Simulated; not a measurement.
Consider a 16-atom cell of Ga(As,Sb) started in the zinc blende structure, site fractions As 0.500, Sb 0.500, short-range order -0.17 in the first shell of the mixed sites (0 is random, a negative value favours unlike neighbours), space group Ima2 at the end, an ordered arrangement that its symmetry holds. Its start:

```xyz
16
Lattice="0.0010 5.9847 5.9845 5.9855 0.0000 5.9855 5.9845 5.9847 0.0010" Properties=species:S:1:pos:R:3 pbc="T T T"
Ga    -0.0062     0.0010     0.1184
Ga     2.9401     3.0520     0.0526
Ga     2.8744     0.0010     2.9990
Ga     6.0371     3.0520     2.9411
Ga     0.0593     2.9238     2.9335
Ga     2.9990     5.9856     2.8744
Ga     2.9345     2.9238     6.0438
Ga     6.1039     5.9856     5.9793
As     1.5072     1.5014     1.4856
As     4.4886     4.4737     1.4969
Sb     4.5027     1.4996     4.4755
As     7.4814     4.4737     4.4896
Sb     1.4969     4.5016     4.4886
Sb     4.4755     7.4842     4.5027
Sb     4.4896     4.5016     7.4814
As     7.4710     7.4861     7.4927
```

The mixing enthalpy is taken against the end members in the zinc blende type, relaxed in the same cell and mesh.

All values below come from PBE (plane waves to 420 eV, PAW). Spin–orbit coupling is left out; with elements this heavy it can move edges by tenths of an eV. Its k-point mesh 4×4×4, Fermi–Dirac width 0.01 eV.

| end member | weight | volume per atom (Å³) | PBE gap (eV) |
|---|---|---|---|
| GaAs | 0.500 | 23.70 | 0.16 |
| GaSb | 0.500 | 30.08 | 0.00 |

Predict the alloy's volume, bond lengths, mixing enthalpy and gap.


```
Property                                                                                               Result
----------------------------------------------------------  -------------------------------------------------
volume per atom                                                                                      26.82 Å³
Ga–Sb bonds                                                      2.648 Å on average, from 2.623 to 2.678 (16)
As–Ga bonds                                                      2.539 Å on average, from 2.493 to 2.578 (16)
mixing enthalpy per site of the mixed sublattice                                                       65 meV
departure of the mean lattice parameter from Vegard's line  under 0.15 %, inside the noise of the relaxations
PBE gap over the mesh and listed points off it                                            closed or nearly so
```
